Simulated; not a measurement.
The parent structure is ZrSi in the rock salt structure (space group Fm-3m, No. 225; a = 5.397 Å; a hypothetical phase, not in the database extracts checked; relaxed with 0.1 eV smearing). Axes: x, y, z lie along the cube axes.

Method: PBE, scalar-relativistic without spin-orbit coupling.

For the base:

The pressure is 0.0 GPa and the shortest interatomic distance is 2.698 Å.

Modification: uniaxial strain ε_yy = +3.96 %, all other strain components held at zero, atoms relaxed at fixed cell.

Question: What happens to the energy relative to the base?

Answer: The energy increases by 22 meV/atom.

Question: What does the calculation give for the pressure after the change?

Answer: The pressure (mean of the normal stresses, compression positive) goes from zero to -3.7 GPa.

Stability against distortions was not tested. All final runs are without spin polarisation.
